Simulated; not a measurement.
**Yb, response to strain**

The reference is Yb in the fcc (Cu type) structure (space group Fm-3m, No. 225; a = 5.0692 Å). Axes: x, y, z lie along the cube axes.

Strains are applied to the cell and any free atomic positions relax; under biaxial strain the out-of-plane vector relaxes too.

Method: PBEsol (plane waves to 420 eV, PAW, without spin-orbit coupling).

Candidates:
(a) strain tensor (xx, yy, zz, yz, xz, xy) = (+0.61, +2.65, −0.83, +0.93, +0.43, −0.06) %
(b) strain tensor (xx, yy, zz, yz, xz, xy) = (+0.39, +0.37, +0.19, −0.19, +0.06, −0.72) %
(c) biaxial strain −2.00 %, plane normal [001], relaxed out of plane

Notes on the quantities. energy relative to the base: free energy F.

Task: Order them by energy relative to the base, highest first.

Result: (a) strain tensor (xx, yy, zz, yz, xz, xy) = (+0.61, +2.65, −0.83, +0.93, +0.43, −0.06) % (+2.6 meV/atom), (c) biaxial strain −2.00 %, plane normal [001], relaxed out of plane (+1.4 meV/atom), (b) strain tensor (xx, yy, zz, yz, xz, xy) = (+0.39, +0.37, +0.19, −0.19, +0.06, −0.72) % (+0.8 meV/atom)

The state of the 4f shell was not checked for lower solutions. No phonon test of stability was made. The base was started with a moment, which died away wholly, as expected for divalent Yb with its full 4f shell. The final runs are not spin-polarised.

The program is a quantum-chemistry and plane-wave code.
